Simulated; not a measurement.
Start from WSi2 (space group I4/mmm, No. 139; a = 3.229 Å, c = 7.870 Å; relaxed with 0.1 eV smearing). Axes: x, y, z lie along a, b, c of the conventional cell.

(Cell as relaxed with PBE.)

Levels (PAW, earlier PAW set): PBE (420 eV, scalar-relativistic without spin-orbit coupling); r2SCAN (500 eV, scalar-relativistic without spin-orbit coupling).

Each level relaxes its own structure.

```json
[
 {"base": "volume per atom", "PBE": "13.68 Å³", "r2SCAN": "13.42 Å³"},
 {"base": "lattice parameter a", "PBE": "3.229 Å", "r2SCAN": "3.212 Å"},
 {"base": "band gap", "PBE": "zero", "r2SCAN": "zero"}
]
```

Modification: uniaxial stress, 8 GPa compression along x; all other stress components relax to zero.

| quantity | PBE | r2SCAN |
|---|---|---|
| secant Young's modulus along x | 390 GPa | 420 GPa |
| energy relative to the base (free energy F) | +7.0 meV/atom | +6.3 meV/atom |

PBE's secant Young's modulus along x lies below r2SCAN's; PBE's energy relative to the base lies 0.7 meV/atom above r2SCAN's. Neither level is exact; r2SCAN is the comparison here, not a measurement.

Load acts through the strain it causes; cell and atoms are relaxed under it. Stability under load was not tested beyond the relaxation. All final runs are without spin polarisation.
